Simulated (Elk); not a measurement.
Worked example: self-consistent single point of Mn2SeS (R-3m, 4 atoms in the cell) in Elk.

Computed with PBEsol, all-electron FP-LAPW, Elk's shipped species files, APW+lo basis with extra local orbitals (Elk).

The change in words: lattice scaled by 0.98. Reference geometry:
```yaml
crystal:
  lattice:
    - [1.72148, 0.99390, 5.50942]
    - [-1.72148, 0.99390, 5.50942]
    - [0.00000, -1.98779, 5.50942]
  atoms:
    - { symbol: Mn, position: [0.22189, 0.22189, 0.22189], spin: 4.0 }
    - { symbol: Mn, position: [0.77811, 0.77811, 0.77811], spin: 4.0 }
    - { symbol: Se, position: [0.00000, 0.00000, 0.00000] }
    - { symbol: S, position: [0.50000, 0.50000, 0.50000] }
```
(The spins are starting values, not results.)

Reference input (self-consistent single point, DFT, PBEsol, all-electron FP-LAPW, Elk's shipped species files, APW+lo basis with extra local orbitals): xctype = 22; spinpol = true; rgkmax = 8; swidth = 0.00367493 Ha; ngridk = 6 6 6; reducebf = 0.5; gmaxvr = 16 1/bohr; nxlo = 2; lorbcnd = true; rmtscf = 0.84; lmaxi = 2; maxscl = 100. This run's input differs from it in these lines:

```diff
@@ -37,8 +37,8 @@
 scale
-  11.06822554
+  10.84686166
 
 avec
-    0.2939157514    0.1696923382    0.9406476713
-   -0.2939157514    0.1696923382    0.9406476713
-    0.0000000000   -0.3393846764    0.9406476713
+    0.2939156904    0.1696923030    0.9406476967
+   -0.2939156904    0.1696923030    0.9406476967
+    0.0000000000   -0.3393846060    0.9406476967
```

Output (repeated stretches shortened):

```
│ Self-consistent loop started │
│ Loop number : 1 │
 total energy                :     -5157.85691808
 total moment                :    4.325208850
│ Loop number : 2 │
 total energy                :     -5157.26437175
 total moment                :    4.338848403
RMS change in Kohn-Sham potential (target) :    2.020103017     (  0.1000000000E-05)
Absolute change in total energy (target)   :   0.5925463264     (  0.1000000000E-03)
│ Loop number : 3 │
 total energy                :     -5163.97235235
 total moment                :    3.672117489
RMS change in Kohn-Sham potential (target) :    1.946764871     (  0.1000000000E-05)
   [... lines left out ...]
│ Loop number : 28 │
 total energy                :     -5142.42000958
 total moment                :   -2.131390662
RMS change in Kohn-Sham potential (target) :   0.1816121272E-05 (  0.1000000000E-05)
Absolute change in total energy (target)   :   0.8349260588E-04 (  0.1000000000E-03)
│ Loop number : 29 │
 total energy                :     -5142.42006423
 total moment                :   -2.130055238
RMS change in Kohn-Sham potential (target) :   0.5511815216E-06 (  0.1000000000E-05)
Absolute change in total energy (target)   :   0.3377366284E-04 (  0.1000000000E-03)
Convergence targets achieved

│ Loop number : 30 │

Energies :
 Fermi                       :     0.414259633135
 xc effective B-field        :    -0.427157302963E-01
 external B-field            :      0.00000000000
 total energy                :     -5142.42008276
 (external B-field energy excluded from total)

Density of states at Fermi energy :    131.3573321
 (states/Hartree/unit cell)

Estimated indirect band gap :   0.2405754012E-03
 from k-point      4 to k-point     29
Estimated direct band gap   :   0.4926673396E-02
 at k-point      8

Charges :
 core                        :    48.00000000
 valence                     :    52.00000000
 interstitial                :    8.764913346
 muffin-tins (core leakage)
  species :    1 (Mn)
   atom    1                 :    23.19948477     (  0.5730207420E-09)
   [... lines left out ...]

Moments :
 interstitial                :  -0.1789792271
 muffin-tins
  species :    1 (Mn)
   atom    1                 :   -1.004939100
   atom    2                 :   -1.004939100
  species :    2 (Se)
   atom    1                 :   0.2509047666E-01
  species :    3 (S)
   atom    1                 :   0.3442094756E-01
 total in muffin-tins        :   -1.950366776
 total moment                :   -2.129346003

│ Self-consistent loop stopped │
```

The run converged in 30 iterations. The count includes the last loop, which Elk runs after its targets are met. Against the reference run the free energy rises by 13.7 meV/atom and the size of the net moment goes from 0.83 to 0.53 μB/atom.

The starting cell comes from a database of computed structures (which also holds hypothetical and non-ambient phases and stackings), without a prior relaxation at this level. For this run, on top of that: lattice scaled by 0.98. Both runs end ferromagnetic with low moments on Mn (about 1.0 μB here), whereas MnS and MnSe are high-spin antiferromagnets. Antiferromagnetic and high-spin states were not searched, so this need not be the ground state. Values depend on the basis (sphere radii, cutoffs, local orbitals), which need not be converged. The log's line on a gap gives a spacing of levels on this mesh, which the program prints for metals too.

Cost on one core of a shared machine: roughly 2 min.
